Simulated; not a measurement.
# Converging the plane-wave cutoff: TiSi2 (C2, 6 atoms in the cell)

```xyz
6
Lattice="0.0000 4.1299 4.2757 2.3967 0.0000 4.2757 2.3967 4.1299 0.0000" Properties=species:S:1:pos:R:3 pbc="T T T"
Ti     2.3967     4.1299     4.3257
Ti     3.5950     6.1948     6.4135
Si     2.3967     6.9170     4.2757
Si     2.3967     1.3428     4.2757
Si     1.1983     3.4077     2.1378
Si     1.1983     0.7221     2.1378
```

Computed with PBE (plane waves, PAW).

Base settings: basis.ecutwfc = 420 eV; kpoints.mp_grid.grid = 5 5 5; hamiltonian.xc = pbe; hamiltonian.pseudopotentials = {kind: paw} (the program's default PAW files); scf.occupations.method = gaussian; scf.occupations.width = 0.1 eV.

The second cell is the first with its lattice scaled by 0.98.

The mesh stays at the base's, so the ladder's end is converged at best in this setting alone.

The first pressure column holds the program's estimate of the finite-basis (Pulay) stress, which hides part of the cutoff error; the other is without it.

Only quantities that move along the ladder and can be compared are tabulated.

The count of work is k-points × plane waves × bands × iterations; it is no time. 

The starting cell comes from a database of computed structures (which also holds hypothetical and non-ambient phases and stackings), without a prior relaxation at this level. Its lattice was rescaled by up to half a per cent. One atom was moved a little off its site on purpose. Spin polarisation is off.

```csv
basis.ecutwfc,free energy less the last step's (meV/atom),energy of the compressed cell less the first (meV/atom),pressure (GPa),pressure without the Pulay estimate (GPa),largest difference of a force vector from the last step's (eV/Å),count of work / last
145 eV,9185.52,108.94,10.33,-272.92,0.390,0.10
170 eV,4492.99,94.51,3.76,-163.96,0.362,0.10
190 eV,2540.27,16.62,-4.07,-107.33,0.237,0.11
210 eV,1416.26,18.52,-0.92,-68.38,0.053,0.11
230 eV,751.03,38.78,2.09,-41.42,0.118,0.12
250 eV,376.25,34.62,1.61,-23.74,0.082,0.12
295 eV,65.20,32.11,1.26,-5.01,0.012,0.16
335 eV,10.74,29.56,0.84,-0.39,0.004,0.19
380 eV,1.77,29.15,0.82,0.67,0.001,0.23
420 eV,0.86,29.17,0.83,0.80,0.000,0.26
460 eV,0.60,29.16,0.82,0.81,0.000,0.31
505 eV,0.40,29.14,0.82,0.81,0.000,0.35
565 eV,0.26,29.12,0.82,0.81,0.000,0.42
630 eV,0.18,29.12,0.82,0.81,0.000,0.49
735 eV,0.08,29.11,0.82,0.81,0.000,0.62
840 eV,0.04,29.11,0.82,0.81,0.000,0.76
1010 eV,0.00,29.11,0.82,0.81,0.000,1.0
```

Coarsest basis.ecutwfc that holds the energy of the compressed cell less the first within 0.5 meV/atom of the last step, with all finer ones: 335 eV, at 0.19 of the last step's count of work; the step before is off by 3.0 meV/atom.

Coarsest basis.ecutwfc that holds the forces within 0.01 eV/Å of the last step, with all finer ones: 335 eV, at 0.19 of the last step's count of work; the step before is off by 0.012 eV/Å.

Coarsest basis.ecutwfc that holds the free energy within 2 meV/atom of the last step, with all finer ones: 380 eV, at 0.23 of the last step's count of work; the step before is off by 11 meV/atom.

The energy difference between the two cells stays within 1 meV/atom of the last step's from 335 eV on, the total only from 420 eV on: much of the error is common to both cells and cancels.

At the lowest cutoff the pressure without the Pulay estimate lies 274 GPa under the last step's, the usual sign of Pulay stress in an incomplete plane-wave basis.

Keys are those of the program.
